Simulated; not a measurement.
Adsorption energy and surface dipole of H on the 1x1 (0001) surface of MoP (cut with top plane P), one in a 2x2 cell, started at the site 'top P', worked from the runs' numbers; total energies count from the potentials' own zero.

Calculation: PBE (plane waves to 420 eV, PAW).

Model: 29-atom slab, 9.6 Å thick at the start under the adsorbate (thin: gaps and levels are the slab's own), 5x5x1 mesh, Fermi-Dirac 0.1 eV, dipole correction, 12 atoms held, the rest relaxed; held to the start's symmetry, so lower structures may exist; no spin, no spin-orbit, no U, no dispersion correction. At the end it is bonded to P. In PBE it is, or lies within 0.03 eV of, the lowest of the starts that converged.

```json
[
 {"quantity": "slab with the adsorbate", "value": "-71590.796 eV"},
 {"quantity": "clean slab, same cell and mesh", "value": "-71574.159 eV"},
 {"quantity": "reference, ½ H2(g)", "value": "-15.872 eV"},
 {"quantity": "area of the cell", "value": "36.42 Å²"},
 {"quantity": "change of the step from the bottom to the top vacuum level", "value": "-0.214 eV"}
]
```

**Question.** What is the adsorption energy against this reference?

**Answer.** E(slab + adsorbate) − E(slab) − E(reference) = -0.76 eV, so in this state the adsorbate is more stable than in the reference, at a coverage of 2.75 a nm².

**Question.** What dipole does adsorption add to the slab along the outward normal (Helmholtz relation, ε₀ = 0.005526 e/(V·Å))?

**Answer.** p = −ε₀·A·ΔV = 0.043 e·Å = 0.21 D; its positive end points to the vacuum, which lowers the vacuum level.
